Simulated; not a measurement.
Defect migration in theta Al2O3: interstitial F, charge state -1. Method: PBE, PAW (plane waves to 420 eV).

Cell of 120 host sites held at the relaxed PBE lattice; the Γ point alone; Fermi-Dirac width 0.01 eV, spin-restricted; finite-size errors left in. No zero-point or tunnelling terms. The host's phase is taken as given; its stability against other phases was not computed. The charge state is imposed; whether it is stable for some Fermi level was not computed. Sites that were not tried may lie lower.

Barriers: single points on a 2×2×2 k-point mesh shifted by half a step at the bands' geometries.

The step: one F atom jumps by itself. Atoms about the jump, Cartesian Å from the middle of the jump, before and after:

```tsv
atom	x0	y0	z0	x1	y1	z1
F1	0.49	0.74	0.67	-0.49	-0.74	-0.67
Al2	-1.70	0.74	-1.12	-1.58	0.65	-1.10
Al3	1.58	-0.65	1.10	1.70	-0.74	1.12
O4	-1.73	0.74	0.64	-1.41	0.83	0.69
O5	1.41	-0.83	-0.69	1.73	-0.74	-0.64
O6	-0.31	0.74	-2.31	-0.28	0.80	-2.45
O7	0.28	-0.80	2.45	0.31	-0.74	2.31
Al8	1.57	0.74	-1.72	1.61	0.75	-1.78
Al9	-1.61	-0.75	1.78	-1.57	-0.74	1.72
O10	1.41	2.30	-0.69	1.24	2.19	-0.60
O11	-1.24	-2.19	0.60	-1.41	-2.30	0.69
Al12	-1.61	-2.21	-1.13	-1.58	-2.12	-1.10
Al13	1.58	2.12	1.10	1.61	2.21	1.13
O14	-2.57	-0.77	-1.46	-2.69	-0.74	-1.47
O15	2.69	0.74	1.47	2.57	0.77	1.46
O16	0.28	2.27	2.45	0.30	2.22	2.39
O17	-0.30	-2.22	-2.39	-0.28	-2.27	-2.45
Al18	-1.61	2.22	1.78	-1.61	2.24	1.78
Al19	1.61	-2.24	-1.78	1.61	-2.22	-1.78
O20	-2.57	2.24	-1.46	-2.54	2.18	-1.42
O21	2.54	-2.18	1.42	2.57	-2.24	1.46
O22	1.70	-0.74	-3.17	1.72	-0.74	-3.16
O23	-1.72	0.74	3.16	-1.70	0.74	3.17
Al24	-0.14	-0.74	-3.74	-0.14	-0.74	-3.77
Al25	0.14	0.74	3.77	0.14	0.74	3.74
O26	-3.48	-0.81	1.50	-3.45	-0.74	1.44
O27	3.45	0.74	-1.44	3.48	0.81	-1.50
O28	-1.24	3.66	0.60	-1.27	3.68	0.62
O29	1.27	-3.68	-0.62	1.24	-3.66	-0.60
```

Where do these atoms stand at the saddle point, and how high is it?


```json
[
 {"atom": "F1", "x": "-0.02", "y": "0.00", "z": "0.00"},
 {"atom": "Al2", "x": "-1.54", "y": "0.69", "z": "-1.00"},
 {"atom": "Al3", "x": "1.52", "y": "-0.70", "z": "1.00"},
 {"atom": "O4", "x": "-1.92", "y": "0.82", "z": "0.76"},
 {"atom": "O5", "x": "1.89", "y": "-0.83", "z": "-0.75"},
 {"atom": "O6", "x": "-0.28", "y": "0.73", "z": "-2.38"},
 {"atom": "O7", "x": "0.25", "y": "-0.74", "z": "2.38"},
 {"atom": "Al8", "x": "1.61", "y": "0.73", "z": "-1.79"},
 {"atom": "Al9", "x": "-1.64", "y": "-0.74", "z": "1.79"},
 {"atom": "O10", "x": "1.25", "y": "2.21", "z": "-0.62"},
 {"atom": "O11", "x": "-1.27", "y": "-2.22", "z": "0.63"},
 {"atom": "Al12", "x": "-1.61", "y": "-2.21", "z": "-1.11"},
 {"atom": "Al13", "x": "1.58", "y": "2.20", "z": "1.12"},
 {"atom": "O14", "x": "-2.55", "y": "-0.74", "z": "-1.40"},
 {"atom": "O15", "x": "2.52", "y": "0.74", "z": "1.41"},
 {"atom": "O16", "x": "0.23", "y": "2.18", "z": "2.34"},
 {"atom": "O17", "x": "-0.26", "y": "-2.19", "z": "-2.34"},
 {"atom": "Al18", "x": "-1.69", "y": "2.27", "z": "1.83"},
 {"atom": "Al19", "x": "1.66", "y": "-2.28", "z": "-1.82"},
 {"atom": "O20", "x": "-2.51", "y": "2.18", "z": "-1.43"},
 {"atom": "O21", "x": "2.48", "y": "-2.19", "z": "1.44"},
 {"atom": "O22", "x": "1.72", "y": "-0.75", "z": "-3.21"},
 {"atom": "O23", "x": "-1.74", "y": "0.74", "z": "3.22"},
 {"atom": "Al24", "x": "-0.15", "y": "-0.74", "z": "-3.74"},
 {"atom": "Al25", "x": "0.12", "y": "0.73", "z": "3.74"},
 {"atom": "O26", "x": "-3.50", "y": "-0.83", "z": "1.54"},
 {"atom": "O27", "x": "3.48", "y": "0.82", "z": "-1.54"},
 {"atom": "O28", "x": "-1.28", "y": "3.68", "z": "0.63"},
 {"atom": "O29", "x": "1.25", "y": "-3.69", "z": "-0.62"}
]
```
It lies 0.64 eV above the start and 0.64 eV above the end. The check of the saddle point's order was inconclusive, and it lies on a symmetry element of the cell, where a band can be held.
